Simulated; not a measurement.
Step 1 of the relaxation of Li on the B site in zinc-blende BP, charge −2: positions (Å) and forces (eV/Å). Calculation: PBE, PAW (plane waves to 420 eV). 2×2×2 shifted k-points, no spin polarisation. The relaxation began from host sites, with small random moves. Other starts of this defect can end lower.

```
64
Lattice="9.0968 0.0000 0.0000 0.0000 0.0000 -9.0968 0.0000 9.0968 0.0000" Properties=species:S:1:pos:R:3:forces:R:3 pbc="T T T"
Li    -0.0166    -0.0282    -0.0503    0.0282    0.7160   -0.1257
B     -0.0503     2.3069    -2.2735    1.0512   -0.1662   -0.2199
B      2.2842     2.3297     0.0206    0.1600   -0.8155    0.3383
B      2.2801     0.0020    -2.2145   -0.1150   -0.6806   -1.0079
P      1.1822     3.3787    -1.1147   -1.3017    0.9738   -0.6558
P      1.1928     1.1500    -3.3932   -1.3084   -0.3278    0.3050
P      3.3642     1.1740    -1.1420    1.0874   -0.4317    0.6268
P      3.4047     3.4167    -3.4143    0.1786   -0.0355    0.0604
B     -0.0046     4.5529    -0.0063    0.7034   -0.3205    0.5276
B     -0.0309     6.7746    -2.2559    0.4812    0.2148   -0.7814
B      2.2371     6.8294     0.0467    1.3667    0.2572   -1.5961
B      2.2707     4.5530    -2.2673    0.0402   -0.1415   -0.0827
P      1.1037     7.9200    -1.1672    1.6926   -1.0149   -0.7307
P      1.1333     5.6828    -3.4190   -0.3416   -0.1813    0.2186
P      3.4120     5.6767    -1.1354   -0.2516    0.3979    0.4290
P      3.4199     7.9586    -3.4138   -0.1359    0.5875    0.1974
B      0.0067     0.0030    -4.5432    0.0614    0.3080    0.3772
B      0.0559     2.2705    -6.8012   -0.3466    0.4459   -0.4438
B      2.2685     2.2677    -4.5461    0.3914    0.2288   -0.1760
B      2.2837    -0.0156    -6.8798   -0.1945    0.6321    0.8820
P      1.1301     3.4088    -5.6804    0.2269    0.1731    0.0682
P      1.1173     1.1548    -8.0135    1.4836    0.7186    1.5005
P      3.4200     1.1350    -5.6865   -0.3951   -0.3374   -0.2418
P      3.4196     3.4146    -7.9611    0.2701    0.2174    0.0955
B      0.0026     4.5469    -4.5569   -0.0816   -0.0316    0.0341
B      0.0277     6.8437    -6.7738   -1.0491   -0.5931   -1.2432
B      2.2717     6.8285    -4.5547   -0.2198    0.1258    0.2750
B      2.2789     4.5421    -6.8270    0.0551    0.0685    0.0247
P      1.0828     7.9670    -5.6610    1.5592    0.2785   -0.6773
P      1.1829     5.7017    -7.9949   -1.2276   -0.3619    1.4341
P      3.4117     5.6880    -5.6769   -0.1350    0.0223   -0.2850
P      3.4686     7.9456    -7.9490   -1.3508    0.2120   -0.3574
B      4.5553     0.0027     0.0051   -0.1340   -0.0677   -0.1196
B      4.5568     2.2772    -2.2732   -0.2293    0.0217   -0.0800
B      6.8752     2.2454    -0.0018   -1.1119    0.7841    0.3834
B      6.8457     0.0553    -2.2711   -0.5492   -0.9221   -0.2117
P      5.6879     3.4102    -1.1285    0.1170   -0.1340    0.4103
P      5.6898     1.1301    -3.4075   -0.1837   -0.1592   -0.1467
P      7.9500     1.1887    -1.1662   -0.5975    0.3444   -0.8501
P      7.9621     3.4161    -3.4185    0.0346    0.3700   -0.0835
B      4.5457     4.5557     0.0046    0.1554   -0.1468   -0.0876
B      4.5465     6.8253    -2.2826   -0.0100   -0.1392    0.2943
B      6.8664     6.7816    -0.0002   -1.0083    0.2213    0.7567
B      6.8190     4.5559    -2.2777    0.1010   -0.1980    0.2894
P      5.6933     7.9140    -1.0990    0.3831    0.9192   -0.8987
P      5.6784     5.6828    -3.4065    0.1988    0.1846   -0.0336
P      7.9660     5.6608    -1.0828   -0.1425   -0.0009   -1.3559
P      7.9412     7.9311    -3.4607    0.3253    0.7119    1.4464
B      4.5501     0.0040    -4.5563    0.0933   -0.1016    0.1190
B      4.5538     2.2772    -6.8161   -0.0706   -0.1678   -0.1290
B      6.8234     2.2668    -4.5534    0.1428    0.1416    0.1731
B      6.8226    -0.0518    -6.7923    0.2929    0.5224   -0.3098
P      5.6902     3.4036    -5.6858    0.0042    0.2040   -0.0220
P      5.6809     1.0928    -7.9195    0.6243    0.6771   -0.4873
P      8.0069     1.1736    -5.6791   -0.6967   -0.8841   -0.2238
P      7.9561     3.4545    -7.9182    0.5523   -1.1692   -0.5887
B      4.5495     4.5565    -4.5522   -0.0002   -0.2008    0.0857
B      4.5461     6.8230    -6.8139    0.4917   -0.2277    0.0127
B      6.8153     6.8266    -4.5518   -0.2188   -0.4320   -0.3115
B      6.8200     4.5567    -6.8250   -0.1805    0.0774    0.3185
P      5.6922     7.9617    -5.6912   -0.2811   -0.0509    0.4764
P      5.6924     5.6802    -7.9619   -0.1404    0.0209   -0.1412
P      7.9636     5.6793    -5.6907    0.2483    0.2544    0.0757
P      7.9366     7.9769    -8.0123   -0.5931   -1.5912    2.4692
```

The cell's energy here lies 1.62 eV above the relaxed end, reached after 5 steps.
